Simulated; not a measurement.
**A self-consistent single point of InN (P6_3mc, 8 atoms in the cell) with the unnamed code**

Method of the run: PBE, PAW files (plane waves; the unnamed code).

The input file:

Unnamed-code input:
```yaml
crystal:
  lattice:
    - [3.53954300, 0.00000000, 0.00000000]
    - [-1.76977100, 3.06533400, 0.00000000]
    - [0.00000000, 0.00000000, 11.58755500]
  atoms:
    - { symbol: In, position: [0.00000000, 0.00000000, 0.00000000] }
    - { symbol: In, position: [0.00000000, 0.00000000, 0.50000000] }
    - { symbol: In, position: [0.66666700, 0.33333300, 0.75018000] }
    - { symbol: In, position: [0.33333300, 0.66666700, 0.25018000] }
    - { symbol: N, position: [0.00000000, 0.00000000, 0.81216000] }
    - { symbol: N, position: [0.00000000, 0.00000000, 0.31216000] }
    - { symbol: N, position: [0.66666700, 0.33333300, 0.56329000] }
    - { symbol: N, position: [0.33333300, 0.66666700, 0.06329000] }
basis:
  ecutwfc: 420.0
kpoints:
  mp_grid: { grid: [6, 6, 2] }
hamiltonian:
  xc: pbe
  pseudopotentials: { paw: { folder: ./paw }, kind: paw }
scf:
  occupations: { method: fermi_dirac, width: 0.05 }
output:
  forces: true
  eigenvalues: true
  stress: true
```

Log, with long lists cut:

```
WARN the atoms were moved onto the symmetric positions of the space group found under crystal.symmetry.tolerance 1.0e-5 (fractional …
Pseudopotentials: kind: paw
Pseudopotential: In, paw, valence charge 13
Pseudopotential: N, paw, valence charge 5
Crystal: 8 atoms, lattice volume = 125.724 Å³
Basis set: ecut = 420 eV, 2433 PW (Γ), exchange–correlation on 48×48×160 points (8 copies of the dense FFT grid, shifted against one another)
Bands: 44, of which v1, the nominal top of the filled ones, is band 36 counted from 1 (35 counted from 0)
Symmetry: 12 space group operations
Space group: P63mc (ITA 186), of the structure as read, at distance tolerance 5.0e-5 Å
k-points: 14 of 72
Initial density: superposition of atomic densities (chi_scale 0.1, normalization cell, long waves kept (reshape's long-wave potential 0.00 eV rms))
Initial wavefunctions: pseudopotential atomic-orbital guess
Eigensolver: davidson
Functional: x = pbe(κ = 0.804, μ = 0.2195149727645171), c = pbe(β = 0.06672455060314922)
SCF iter   1: F=—  HF=-23928.831082 eV  |F-HF|=—  |Δ(HF+E_count)|=         —  Δρ=7.21e-2  dr2=8.83e0  ethr=3.10e-3  ⟨swp⟩=6.7  Hψ=2293  notcnv=0
all-band conjugate gradients solve this SCF's bands
preconditioner: auto → Resta (q_TF=auto, 2.486 Å⁻¹)
SCF iter   2: F=—  HF=-23927.105477 eV  |F-HF|=—  |Δ(HF+E_count)|=    1.73e0  Δρ=3.41e-2  dr2=1.93e0  ethr=3.10e-3  ⟨swp⟩=2.0  Hψ=920  notcnv=0  defer=45
SCF iter   3: F=—  HF=-23926.673784 eV  |F-HF|=—  |Δ(HF+E_count)|=   4.32e-1  Δρ=6.59e-3  dr2=5.62e-2  ethr=2.68e-3  ⟨swp⟩=2.0  Hψ=797  notcnv=0  defer=45
SCF iter   4: F=—  HF=-23926.678933 eV  |F-HF|=—  |Δ(HF+E_count)|=   5.15e-3  Δρ=1.25e-3  dr2=1.99e-3  ethr=7.80e-5  ⟨swp⟩=2.6  Hψ=1092  notcnv=0  defer=46
SCF iter   5: F=—  HF=-23926.681345 eV  |F-HF|=—  |Δ(HF+E_count)|=   2.41e-3  Δρ=2.69e-4  dr2=1.09e-4  ethr=2.76e-6  ⟨swp⟩=2.6  Hψ=1039  notcnv=0  defer=46
SCF iter   6: F=—  HF=-23926.681387 eV  |F-HF|=—  |Δ(HF+E_count)|=   4.16e-5  Δρ=8.78e-5  dr2=7.93e-6  ethr=1.51e-7  ⟨swp⟩=2.0  Hψ=1048  notcnv=0  defer=46
SCF iter   7: F=—  HF=-23926.681449 eV  |F-HF|=—  |Δ(HF+E_count)|=   6.17e-5  Δρ=1.68e-5  dr2=4.35e-7  ethr=1.10e-8  ⟨swp⟩=2.4  Hψ=1062  notcnv=0  defer=46
SCF iter   8: F=-23926.681449 eV  HF=-23926.681449 eV  |F-HF|=2.81e-8  |Δ(HF+E_count)|=   6.15e-7  Δρ=4.42e-6  dr2=3.09e-8  ethr=1.39e-10  ⟨swp⟩=10.9  Hψ=2785  notcnv=0
SCF 1 converged in 8 iterations: F = -23926.681449 eV  dr2 = 3.09e-8
SCF converged after 8 iterations
Free energy (F): -23926.681449 eV
Harris-Foulkes:  -23926.681449 eV  (|F-HF|=2.81e-8)
Internal energy: -23926.677688 eV  (E = F + TS)
E sigma→0 (E₀):  -23926.679569 eV
Entropy (-TS):   -0.003761 eV (-0.470 meV/atom)
Fermi energy:    9.425275 eV
--- Per-component energies (eV) ---
  E_band       = -17.161339
  E_kinetic    = 1385.694671
  E_local      = -4787.140001  (includes V_loc(G=0)·N_el)
  E_nonlocal   = 1454.638273
  E_hartree    = 1892.257064
  E_xc         = -803.901708
  E_vxc        = -652.346658  (∫ρ·V_xc dr)
  E_paw        = -17358.541257  (= ΣΔE_a)
  E_vpaw       = -1202.527495  (= ΣTr[D̂ρ^β])
  E_aug_tail   = 0.003727  (compensation charges beyond the density's cutoff)
  E_ewald      = -5709.688457
  E_smearing   = -0.003761  (= −TS)
  E_closure    = 0.000000  (closes the sum)
  Σ components = -23926.681449   (vs F -23926.681449, Δ=0.00e0)
--- Forces (eV/Å), atoms counted from 1 ---
  atom   1  In    -0.00000000    -0.00000000     0.06962890
  atom   2  In     0.00000000     0.00000000     0.06962890
  atom   3  In    -0.00000000    -0.00000000    -0.01212969
  atom   4  In     0.00000000     0.00000000    -0.01212969
  atom   5  N     -0.00000000     0.00000000     0.06069582
  atom   6  N      0.00000000    -0.00000000     0.06069582
  atom   7  N      0.00000000    -0.00000000    -0.11820608
  atom   8  N      0.00000000     0.00000000    -0.11820608
  max |Σ_I F_I| component: 2.21e-5 eV/Å
--- Stress (GPa, compression-positive) ---
        3.267121      -0.000000      -0.000000
        0.000000       3.267121       0.000000
        0.000000       0.000000       2.422725
  P = ⅓ Tr σ = 2.9857 GPa (29.857 kbar)
  The stress holds the Pulay correction. Without it, at fixed plane waves, as pw.x and ABINIT print it: P = 2.8058 GPa
--- Band table (eV; the first three rows and the last of 14) ---
  k-point 0: bands = ["-5.3589", "-5.2388", "-5.1998", "-5.1164", "-4.0059", "-3.9932", "-3.9932", "-3.9652", "-3.9652", "-3.9251", "-3.9251", "-3.9123", "-3.9123", "-3.6750", "-3.6750", "-3.6563", "-3.6563", "-3.6112", "-3.6112", "-3.5741", [...]
  k-point 1: bands = ["-5.3175", "-5.3175", "-5.1377", "-5.1377", "-3.9798", "-3.9798", "-3.9798", "-3.9798", "-3.9189", "-3.9189", "-3.9189", "-3.9189", "-3.8076", "-3.8076", "-3.6665", "-3.6665", "-3.6665", "-3.6665", "-3.5911", "-3.5911", [...]
  k-point 2: bands = ["-5.3588", "-5.2597", "-5.2256", "-5.1581", "-3.9701", "-3.9509", "-3.9278", "-3.9079", "-3.8957", "-3.8774", "-3.8682", "-3.8447", "-3.7300", "-3.7113", "-3.6852", "-3.6691", "-3.6581", "-3.6447", "-3.6131", "-3.6063", [...]
  k-point 13: bands = ["-5.3712", "-5.3712", "-5.3362", "-5.3362", "-3.9205", "-3.9205", "-3.7961", "-3.7961", "-3.7928", "-3.7928", "-3.7537", "-3.7537", "-3.6876", "-3.6876", "-3.6512", "-3.6512", "-3.6495", "-3.6495", "-3.5989", "-3.5989", [...]
```

The run converged in 8 iterations.

The starting cell was generated: these elements placed on a structure prototype, without a prior relaxation; it need not be a known phase or ordering of this composition. Its lattice was rescaled by a random factor within 2.5 % of one. The unnamed code's pressure includes its estimate of the finite-basis (Pulay) stress. The run gives no clean gap (levels at the Fermi energy touch, overlap or are partly filled at this smearing), which alone does not show that the compound is a metal.
